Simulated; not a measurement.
Li on the Nb site (Li_Nb) in ferroelectric LiNbO3 (start: the Nb site; 120-site cell, 2×2×2 Γ-centred sampling). These are PBE, PAW (plane waves to 420 eV) values and carry that method's errors. Total energies of the localised charge states, counted from that of charge +1, and their image corrections (point charge with alignment); the host's valence-band maximum lies at 6.930 eV on the cells' energy zero and its gap is 3.53 eV.

```json
[
 {"charge": "+1", "moment (μB)": "3.0", "E − E(first) (eV)": "0.000", "correction (eV)": "-0.227"},
 {"charge": "0", "moment (μB)": "0 in all, 0.40 on one atom", "E − E(first) (eV)": "6.886", "correction (eV)": "0.000"},
 {"charge": "−1", "moment (μB)": "1.0", "E − E(first) (eV)": "13.909", "correction (eV)": "0.236"},
 {"charge": "−2", "moment (μB)": "not spin-polarised", "E − E(first) (eV)": "21.050", "correction (eV)": "0.556"},
 {"charge": "−3", "moment (μB)": "1.0", "E − E(first) (eV)": "28.974", "correction (eV)": "0.953"}
]
```

Question: Derive the transition levels above the valence-band maximum and say which of them are thermodynamic.

Answer: A level is the Fermi energy at which two charges have equal formation energy: ε(q/q′) = [E(q′) + corr(q′) − E(q) − corr(q)] / (q − q′) − E_VBM.
ε(+1/0) = [(6.886 + 0.000) − (0.000 + -0.227)] / 1 − 6.930 = 0.18 eV
ε(0/−1) = [(13.909 + 0.236) − (6.886 + 0.000)] / 1 − 6.930 = 0.33 eV
ε(−1/−2) = [(21.050 + 0.556) − (13.909 + 0.236)] / 1 − 6.930 = 0.53 eV
ε(−2/−3) = [(28.974 + 0.953) − (21.050 + 0.556)] / 1 − 6.930 = 1.39 eV
Thermodynamic levels among the charges listed, at least 0.1 eV inside the gap: (+1/0) at 0.18 eV; (0/−1) at 0.33 eV; (−1/−2) at 0.53 eV; (−2/−3) at 1.39 eV. Charge −2, with two holes, was run without spin polarisation only; a triplet could lie lower and would shift both of its levels. Charges with a result: +1, 0, −1, −2, −3. Others weren't obtained, among them −4, the closed-shell charge of Li⁺ on an Nb⁵⁺ site, and one of them could lie lower, also by skipping a charge. Flagged in the runs: a doubtful potential alignment, a host whose relaxation on this sampling wasn't shown to rest, a strain field that reaches the edge of the cell.
